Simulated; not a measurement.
The parent structure is ZrSiO₄ (space group I4_1/amd, No. 141).

```yaml
crystal:
  lattice:
    - [-3.30815, 3.30815, 2.98834]
    - [3.30815, -3.30815, 2.98834]
    - [3.30815, 3.30815, -2.98834]
  atoms:
    - { symbol: O, position: [0.13461, 0.31897, 0.81564] }
    - { symbol: O, position: [0.61539, 0.93103, 0.68436] }
    - { symbol: O, position: [0.24667, 0.93103, 0.31564] }
    - { symbol: O, position: [0.50333, 0.31897, 0.18436] }
    - { symbol: O, position: [0.68103, 0.86539, 0.18436] }
    - { symbol: O, position: [0.06897, 0.75333, 0.68436] }
    - { symbol: O, position: [0.06897, 0.38461, 0.31564] }
    - { symbol: O, position: [0.68103, 0.49667, 0.81564] }
    - { symbol: Si, position: [0.50000, 0.50000, 0.00000] }
    - { symbol: Si, position: [0.25000, 0.75000, 0.50000] }
    - { symbol: Zr, position: [0.75000, 0.25000, 0.50000] }
    - { symbol: Zr, position: [0.00000, 0.00000, 0.00000] }
```

Cartesian axes are those of the cell as printed.

Method: PBEsol (PAW; 420 eV plane waves; scalar-relativistic without spin-orbit coupling).

Modification: tensor shear ε_yz = +1.74 % (engineering shear γ = 0.0348), atoms relaxed at fixed cell.

Predict the stress tensor and what it implies for the stiffness.

Stress of the strained cell less that of the base (GPa, compression positive):
```
   0.01    0.00    0.00
   0.00    0.25   -3.61
   0.00   -3.61    0.05
```

Then −Δσ/γ with γ = 2ε = 0.0348 gives secant stiffness values (nonlinear terms included at this strain): C44 ≈ 104 GPa.

As a check, the harmonic strain energy −½ V₀ Δσ:ε is 4.3 meV/atom; the computed energy rise is 4.3 meV/atom.

Stability against distortions was not tested.
